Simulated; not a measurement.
A 48-atom cell of Ti on the S site in monolayer 1H MoS2, charge 0, off equilibrium (a step of a relaxation). Computed with PBE, PAW (plane waves to 420 eV). 3×3×1 Γ-centred k-points, no spin polarisation. The relaxation began from host sites, with small random moves.

```
48
Lattice="12.739 0.000 0.000 -6.369 11.032 0.000 0.000 0.000 20.000" Properties=species:S:1:pos:R:3 pbc="T T T"
Mo    -0.004     1.791    10.036
Ti     1.546     0.957    11.560
S      1.594     0.865     8.412
Mo    -1.599     4.596     9.994
S      0.048     3.657    11.533
S      0.001     3.676     8.446
Mo    -3.186     7.356     9.991
S     -1.584     6.436    11.567
S     -1.597     6.442     8.441
Mo    -4.739    10.133     9.958
S     -3.244     9.192    11.568
S     -3.189     9.186     8.434
Mo     3.194     1.898    10.004
S      4.814     0.962    11.582
S      4.768     0.921     8.439
Mo     1.592     4.597    10.060
S      3.153     3.661    11.514
S      3.193     3.678     8.435
Mo    -0.007     7.357     9.995
S      1.590     6.428    11.558
S      1.590     6.441     8.431
Mo    -1.629    10.069     9.982
S      0.004     9.185    11.563
S      0.004     9.185     8.435
Mo     6.371     1.841     9.992
S      7.955     0.915    11.558
S      7.957     0.915     8.431
Mo     4.773     4.595    10.008
S      6.375     3.672    11.559
S      6.371     3.669     8.439
Mo     3.186     7.356    10.009
S      4.784     6.430    11.565
S      4.786     6.436     8.435
Mo     1.584    10.111    10.002
S      3.184     9.201    11.567
S      3.189     9.200     8.442
Mo     9.562     1.839     9.997
S     11.134     0.908    11.620
S     11.144     0.928     8.435
Mo     7.969     4.591     9.998
S      9.546     3.677    11.559
S      9.560     3.684     8.437
Mo     6.374     7.362    10.000
S      7.954     6.432    11.566
S      7.954     6.438     8.434
Mo     4.765    10.103    10.058
S      6.404     9.209    11.516
S      6.372     9.196     8.446
```

Which atoms (counted from 1) feel the largest forces, and how much energy is released by the end of this relaxation?


```csv
atom,Fx,Fy,Fz,size (eV/Å)
Ti2,0.76,-0.46,4.60,4.69
Mo1,-1.20,1.18,-3.37,3.77
Mo13,0.49,-1.15,-2.37,2.68
Mo16,0.17,0.27,-2.47,2.49
Mo10,-0.68,-1.33,-1.02,1.81
S17,0.23,0.17,1.77,1.79
```
Relaxation lowers the energy by 1.46 eV.
